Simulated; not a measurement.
Worked sum: formation energy of BC3 (P6/mmm) from the elements

Subject: the formation energy of BC3 (P6/mmm) from the elements. Reaction: B (R-3m) + 3 C (graphite) → BC3 (P6/mmm). The sign is products less reactants. The value is per atom of the solid.

BC3 (P6/mmm), 8 atoms in the cell; this is a structure built by hand that this text hasn't matched to a measured one. Conventional cell: a = b = 5.158 Å, c = 3.682 Å, α = β = 90.00°, γ = 120.00°.

The program with PAW potentials; structures come from PBE+D3(BJ) relaxations, nuclei static, no net charge. The program runs with its default PAW set. Other levels take these structures. The lattices are those relaxed with PBE+D3(BJ), so at other levels the solids can be strained.

Total energies of the cells in eV, at zero smearing width. They compare only within one column; the weights balance every element.

```json
[
 {"cell": "BC3 (P6/mmm)", "atoms": "8", "weight": "+6", "r2SCAN+D4": "-1822.12853"},
 {"cell": "B (R-3m)", "atoms": "12", "weight": "−1", "r2SCAN+D4": "-1879.72173"},
 {"cell": "C (graphite)", "atoms": "4", "weight": "−9", "r2SCAN+D4": "-1006.96431"}
]
```

r2SCAN+D4: 6 × (-1822.12853) − (-1879.72173) − 9 × (-1006.96431) = 9.629 eV; dividing by 48 atoms gives 0.20 eV/atom.

What follows from the r2SCAN+D4 value: A formula unit of BC3 has 4 atoms, so it forms with 0.2006 × 4 = 0.802 eV, or 77.4 kJ/mol at 96.485 kJ/mol per eV.
